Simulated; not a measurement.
**How the lattice constant a of MoTe₂ (P-6m2, No. 187, 9 atoms in the cell; start mp-1025576; a measured phase of this formula has another space group) moves with the method**

No measured value is used here. The start is a stack of three layers with vacuum above it, not a bulk crystal. The vacuum stays open under LDA, PBEsol and r²SCAN (c of 30 to 32 Å), but closes under r²SCAN+rVV10 (c of 22 Å), which leaves a bulk-like stack. So the last row differs in structure as well as in functional.

```tsv
level (code)	value (Å)
LDA	3.471
PBEsol	3.493
r²SCAN	3.563
r²SCAN+rVV10	[?]
```

Task: Fill in the missing entries.

Result: 
- r²SCAN+rVV10, value (Å): 3.540

LDA: the relaxation could not lower the start's symmetry, so the cell can be a saddle point above a distorted one. Cutoffs differ between the levels. The program's density-functional and Hartree–Fock values are scalar-relativistic unless marked +SOC, with PAW data made under PBE.

A start named mp-… is a Materials Project structure, which need not be a measured phase.
